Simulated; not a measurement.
Cost and result by functional for the adsorption energy of Br on the 1x1 (100) surface of rock-salt TiC (cut with top plane C + Ti), one in a 2x2 cell, started at the site 'bridge C-Ti (span 2.2 Å)', in the program (plane waves, PAW). Single points on the PBE structure, on one kind of machine; costs are rough ratios of the slab run's core time (references not counted) to the cheapest single point. r2SCAN's cost holds its higher cutoff (500 against 420 eV). Differences are taken against r2SCAN for comparison alone: no measured value is at hand, so the table doesn't rank accuracy.

Host crystal: rock-salt TiC, a metal or without a clear band gap (PBE).

Slab: 33 atoms, 6.6 Å thick at the start under the adsorbate (thin: gaps and levels are the slab's own); k 5x5x1, smearing 0.1 eV, dipole-corrected; 16 atoms held, the rest relaxed; symmetry of the start imposed; no spin, no spin-orbit, no U, no dispersion correction. At the end it is bonded to Ti. In PBE it is, or lies within 0.03 eV of, the lowest of the starts that converged. These notes are the PBE run's. Adsorption energies are against ½ Br2(g). A negative adsorption energy means that the adsorbate is more stable on the surface than in its reference.

```
functional                     relative cost  adsorption energy (eV)  less r2SCAN (eV)
-----------------------------  -------------  ----------------------  ----------------
RPBE                                       1                   -0.47              0.32
r2SCAN                                     2                   -0.79              0.00
PBE (the relaxed run's value)              –                   -0.57              0.22
```

The values span 0.32 eV, while the single points' costs differ by a factor of roughly 2. Differences are of unrounded values.

The program is a quantum-chemistry and plane-wave code.
